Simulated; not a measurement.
## Thickness series in hypothetical P6_3/mmc SnS2

The parent structure is SnS2 in the 2H-MoS2 type structure (space group P6_3/mmc, No. 194; a = 3.5612 Å, c = 11.1485 Å; a hypothetical phase, not in the database extracts checked; layered, stacked along the Cartesian z axis).

Free-standing slabs (3 atom(s) a layer) normal to the stacking axis with 15 Å of vacuum; in-plane cell relaxed.

Calculations: unnamed code, PBEsol-D3(BJ), PAW, cutoff 420 eV, no spin-orbit coupling.

Notes on the quantities. excess energy per area of both faces: slab less bulk energy over the cell's area: twice a surface energy; uncertain by up to 0.2 J/m²; layer's space group: with vacuum.

```csv
change,excess energy per area of both faces,thickness between the outermost nuclei,band gap,in-plane lattice parameter a,layer's space group
base,–,–,zero,3.561 Å,–
1 layer,?,3.21 Å,?,3.538 Å,P-6m2 (No. 187)
2 layers,0.6 J/m²,8.75 Å,0.38 eV,3.544 Å,P-3m1 (No. 164)
3 layers,0.6 J/m²,14.47 Å,zero,3.546 Å,P-6m2 (No. 187)
4 layers,0.6 J/m²,19.96 Å,zero,3.553 Å,P-3m1 (No. 164)
```

Problem. Fill in the withheld entries from the trend.

Solution. 
- 1 layer, excess energy per area of both faces: 0.61 J/m²
- 1 layer, band gap: 0.73 eV

Slab and bulk use different k-meshes, which limits the precision of the excess energy. Stability against distortions was not tested. All final runs are without spin polarisation. The zero or small gap of SnS2 can change with the level of theory.
